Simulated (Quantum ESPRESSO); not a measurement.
Worked example: self-consistent single point of CdGa2Te4 (I-4, 7 atoms in the cell) in Quantum ESPRESSO.

Method of the run: PBEsol, GBRV 1.5 ultrasoft (PBESOL) pseudopotentials (plane waves; Quantum ESPRESSO 7.5).

```yaml
crystal:
  lattice:
    - [-3.05920, 3.05920, 5.85941]
    - [3.05920, -3.05920, 5.85941]
    - [3.05920, 3.05920, -5.85941]
  atoms:
    - { symbol: Cd, position: [0.00000, 0.00000, 0.00000] }
    - { symbol: Ga, position: [0.25000, 0.75000, 0.50000] }
    - { symbol: Ga, position: [0.50000, 0.50000, 0.00000] }
    - { symbol: Te, position: [0.11797, 0.58953, 0.98194] }
    - { symbol: Te, position: [0.41047, 0.39241, 0.52844] }
    - { symbol: Te, position: [0.60759, 0.13603, 0.01806] }
    - { symbol: Te, position: [0.86397, 0.88203, 0.47156] }
```

Reference input (self-consistent single point, DFT, LDA (PZ), plane waves, GBRV 1.5 ultrasoft (LDA) pseudopotentials): ecutwfc = 50 Ry; ecutrho = 250 Ry; occupations = fixed; potentials = {Cd: cd_lda_v1.uspp.F.UPF, Ga: ga_lda_v1.4.uspp.F.UPF, Te: te_lda_v1.uspp.F.UPF}; K_POINTS = automatic 3 3 3 0 0 0; nbnd = 43; conv_thr = 1e-10 Ry. This run's input differs from it in these lines:

```diff
@@ -20,5 +20,5 @@
 ATOMIC_SPECIES
-Cd   112.4140  cd_lda_v1.uspp.F.UPF
-Ga    69.7230  ga_lda_v1.4.uspp.F.UPF
-Te   127.6000  te_lda_v1.uspp.F.UPF
+Cd   112.4140  cd_pbesol_v1.uspp.F.UPF
+Ga    69.7230  ga_pbesol_v1.4.uspp.F.UPF
+Te   127.6000  te_pbesol_v1.uspp.F.UPF
 CELL_PARAMETERS {angstrom}
```

Output, abridged:

```
     Self-consistent Calculation

     iteration #  1     ecut=    50.00 Ry     beta= 0.70

     negative rho (up, down):  2.069E-02 0.000E+00

     total energy              =   -1046.78904246 Ry
     estimated scf accuracy    <       6.12719515 Ry

     iteration #  2     ecut=    50.00 Ry     beta= 0.70

     negative rho (up, down):  2.126E-02 0.000E+00

     total energy              =   -1049.21963396 Ry
     estimated scf accuracy    <       6.57868264 Ry

     iteration #  3     ecut=    50.00 Ry     beta= 0.70

     negative rho (up, down):  2.149E-02 0.000E+00

     total energy              =   -1050.34904758 Ry
     estimated scf accuracy    <       0.22976224 Ry

   [... 8 blocks of this kind left out ...]

     iteration # 12     ecut=    50.00 Ry     beta= 0.70

     negative rho (up, down):  2.164E-02 0.000E+00

     total energy              =   -1050.37153676 Ry
     estimated scf accuracy    <          3.5E-10 Ry

     iteration # 13     ecut=    50.00 Ry     beta= 0.70

     negative rho (up, down):  2.164E-02 0.000E+00
     End of self-consistent calculation

     highest occupied, lowest unoccupied level (ev):     5.5346    6.7602

!    total energy              =   -1050.37153676 Ry
     estimated scf accuracy    <          9.7E-12 Ry

     convergence has been achieved in  13 iterations

     negative rho (up, down):  2.164E-02 0.000E+00

     Forces acting on atoms (cartesian axes, Ry/au):

     atom    1 type  1   force =     0.00000000    0.00000000    0.00000000
     atom    2 type  2   force =     0.00000000    0.00000000    0.00000000
     atom    3 type  2   force =     0.00000000    0.00000000    0.00000000
     atom    4 type  3   force =    -0.00627435   -0.01081192   -0.00686271
     atom    5 type  3   force =    -0.01081192    0.00627435    0.00686271
     atom    6 type  3   force =     0.00627435    0.01081192   -0.00686271
   [... lines left out ...]
     Total force =     0.028521     Total SCF correction =     0.000002
   [... lines left out ...]

     negative rho (up, down):  2.164E-02 0.000E+00
          total   stress  (Ry/bohr**3)                   (kbar)     P=       11.71
   0.00008411  -0.00000000   0.00000000           12.37       -0.00        0.00
  -0.00000000   0.00008411  -0.00000000           -0.00       12.37       -0.00
   0.00000000  -0.00000000   0.00007068            0.00       -0.00       10.40

   JOB DONE.
```

The run converged in 13 iterations. Against the reference run the pressure goes from -0.32 to 1.17 GPa, the largest force goes from 0.266 to 0.367 eV/Å and the gap on the mesh goes from 1.117 to 1.226 eV.

The starting cell comes from a database of computed structures (which also holds hypothetical and non-ambient phases and stackings), without a prior relaxation at this level. Its lattice was rescaled by a random factor within 2.5 % of one. Spin-orbit coupling is off.

Cost on one core of a shared machine: roughly 2 min.
